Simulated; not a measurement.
**Li_Nb (ferroelectric LiNbO3 host)**

These are PBE, PAW (plane waves to 420 eV) values and carry that method's errors. Cell: 120 sites, 2×2×1 repeats of a cell of 30 atoms; final energies on a 2×2×2 Γ-centred mesh. Site at the start: the Nb site. Charged cells carry a point-charge image correction with potential alignment at far atoms. Dielectric constants: PBE linear response of the host. Host gap at this level: 3.53 eV. Finite-size and sampling errors can reach tenths of an eV here. The semilocal functional narrows the gap, so deep levels can fall outside it. Spin–orbit coupling is left out. Each state is the lowest found from its start. Charge −2 was run only without spin polarisation, so a state with local moments could lie lower and would shift ε(−1/−2) and ε(−2/−3).

Charges with a result: +1, 0, −1, −2, −3. Others weren't obtained, and one of them could lie lower, also by skipping a charge.

```
charge                 moment (μB)  point group  largest move off a lattice site (Å)  image correction with alignment (eV)  above the lowest spin state (eV)
------  --------------------------  -----------  -----------------------------------  ------------------------------------  --------------------------------
+1                             3.0           C1                                 1.07                                 -0.23                              0.00
0       0 in all, 0.40 on one atom           C1                                 1.08                                  0.00                              0.00
0†              not spin-polarised            –                                 1.08                                  0.00                              0.40
−1                             1.0           C1                                 1.05                                  0.24                              0.00
−2              not spin-polarised           C1                                 0.86                                  0.56                              0.00
−3                             1.0           C1                                 0.32                                  0.95                              0.00
```

† A state of higher energy that isn't settled.

Point groups are those of the whole cell at tolerances of 0.03 and 0.1 Å ("near" where only the looser one holds); none is given for unsettled states.

Starting moments that weren't kept: charge +1 began with 1 μB and ended with 3.0; charge 0 began with 2 μB and ended with 0.0.

Transition levels above the valence-band maximum: ε(+1/0) = 0.18 eV; ε(0/−1) = 0.33 eV; ε(−1/−2) = 0.53 eV; ε(−2/−3) = 1.39 eV. On the lower envelope of the bound states, inside the gap: (+1/0) at 0.18 eV; (0/−1) at 0.33 eV; (−1/−2) at 0.53 eV; (−2/−3) at 1.39 eV.

Flagged in the runs: a doubtful potential alignment, a host whose relaxation on this sampling wasn't shown to rest, a strain field that reaches the edge of the cell.

All states together cost about 15 core-hours (a rough figure).
